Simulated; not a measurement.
Worked example: self-consistent single point of YCoC2 (P1, 4 atoms in the cell) in the unnamed code.

Computed with PBEsol, PAW files made with PBE (plane waves; the unnamed code).

```
CELL_PARAMETERS angstrom
      3.57476     0.00000     0.00000
      0.00000     2.23885     2.98196
      0.00000    -2.23885     2.98196
ATOMIC_POSITIONS crystal
  Y  0.00729 0.99534 0.99574
  Co 0.49476 0.61852 0.60551
  C  0.49864 0.44946 0.15570
  C  0.49931 0.15667 0.46304
```

Reference input (self-consistent single point, DFT, LDA (PW92), plane waves, PAW files made with PBE): basis.ecutwfc = 420 eV; kpoints.mp_grid.grid = 6 6 6; hamiltonian.xc = lda; hamiltonian.pseudopotentials = {kind: paw} (an earlier, softer set of the program's PAW files); scf.occupations.method = fermi_dirac; scf.occupations.width = 0.136 eV. This run's input differs from it in these lines:

Unnamed-code input:
```diff
@@ -16,3 +16,3 @@
 hamiltonian:
-  xc: lda
+  xc: pbesol
   pseudopotentials: { paw: { folder: ./paw }, kind: paw }
```

Log, with long lists cut:

```
SCF iter   1: F=—  HF=-9383.693859 eV  |F-HF|=—  |Δ(HF+E_count)|=         —  Δρ=6.28e-2  dr2=2.07e0  ethr=3.10e-3  ⟨swp⟩=4.6  Hψ=9150  notcnv=0
all-band conjugate gradients solve this SCF's bands
preconditioner: auto → Kerker (q_TF=auto, 2.603 Å⁻¹)
SCF iter   2: F=—  HF=-9383.369560 eV  |F-HF|=—  |Δ(HF+E_count)|=   3.24e-1  Δρ=3.68e-2  dr2=8.54e-1  ethr=3.10e-3  ⟨swp⟩=2.0  Hψ=3700  notcnv=0
   [... lines left out ...]
SCF iter   7: F=—  HF=-9383.117082 eV  |F-HF|=—  |Δ(HF+E_count)|=   9.35e-6  Δρ=1.10e-4  dr2=4.98e-6  ethr=2.97e-7  ⟨swp⟩=2.8  Hψ=3819  notcnv=0
SCF iter   8: F=—  HF=-9383.117080 eV  |F-HF|=—  |Δ(HF+E_count)|=   1.29e-6  Δρ=1.09e-4  dr2=5.08e-6  ethr=1.38e-8  ⟨swp⟩=2.0  Hψ=4503  notcnv=0
SCF iter   9: F=—  HF=-9383.117080 eV  |F-HF|=—  |Δ(HF+E_count)|=   3.07e-7  Δρ=1.54e-5  dr2=1.19e-7  ethr=1.38e-8  ⟨swp⟩=1.3  Hψ=2500  notcnv=0
SCF iter  10: F=-9383.117080 eV  HF=-9383.117080 eV  |F-HF|=1.21e-8  |Δ(HF+E_count)|=   2.94e-8  Δρ=4.69e-6  dr2=1.14e-8  ethr=2.78e-10  ⟨swp⟩=5.7  Hψ=10035  notcnv=0
SCF 1 converged in 10 iterations: F = -9383.117080 eV  dr2 = 1.14e-8
Free energy (F): -9383.117080 eV
Internal energy: -9383.017540 eV  (E = F + TS)
E sigma→0 (E₀):  -9383.067310 eV
Entropy (-TS):   -0.099540 eV (-24.885 meV/atom)
Fermi energy:    13.793776 eV
--- Forces (eV/Å), atoms counted from 1 ---
  atom   1  Y     -0.21391819    -0.02648537     0.09179786
  atom   2  Co     0.19103778    -0.66305867     0.64405959
  atom   3  C      0.02470651     2.01741071    -0.11256923
  atom   4  C     -0.00181835    -1.32786035    -0.62324883
--- Stress (GPa, compression-positive) ---
       -3.521143       0.032791      -0.051830
        0.032791       1.819623       0.710272
       -0.051830       0.710272      -3.047030
  P = ⅓ Tr σ = -1.5829 GPa (-15.829 kbar)
  The stress holds the Pulay correction. Without it, at fixed plane waves, as pw.x and ABINIT print it: P = -1.7560 GPa
```

The run converged in 10 iterations. Against the reference run the pressure goes from -6.48 to -1.58 GPa and the largest force goes from 1.700 to 2.021 eV/Å.

The starting cell comes from a database of computed structures (which also holds hypothetical and non-ambient phases and stackings), without a prior relaxation at this level. Its atoms were displaced at random from the sites of space group no. 38. Spin polarisation is off. Forces in this geometry exceed 1 eV/Å. The unnamed code's pressure includes its estimate of the finite-basis (Pulay) stress.
